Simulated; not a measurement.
**BaAl4 (I4/mmm, No. 139)**

Calculation: r²SCAN+rVV10 (plane waves, PAW).

Settings: plane-wave cutoff 560 eV, 18×18×18 k mesh, Fermi–Dirac smearing 0.05 eV, scalar-relativistic PAW data made under PBE.

Cell (relaxed at this level):

Space group I4/mmm (No. 139); a = b = 4.5526 Å, c = 11.3015 Å, α = β = γ = 90.00°

```tsv
atom	site	symmetry	x	y	z
Ba	2a	4/mmm	0.0000	0.0000	0.0000
Al	4d	-4m2	0.0000	0.5000	0.2500
Al	4e	4mm	0.0000	0.0000	0.3808
```
(The calculation used a cell of 5 atoms; values per cell refer to that cell.)

```yaml
bulk modulus B0: 55.7 GPa
band_gap: none
pressure derivative B′ of the bulk modulus: 4.0
```

Note: the bulk modulus comes from volumes at which shape and atoms were relaxed.

Spin–orbit coupling is not included.

The computed numbers hold no vibrational or temperature effects.

It cost around 50 core-minutes (rough) of CPU time.
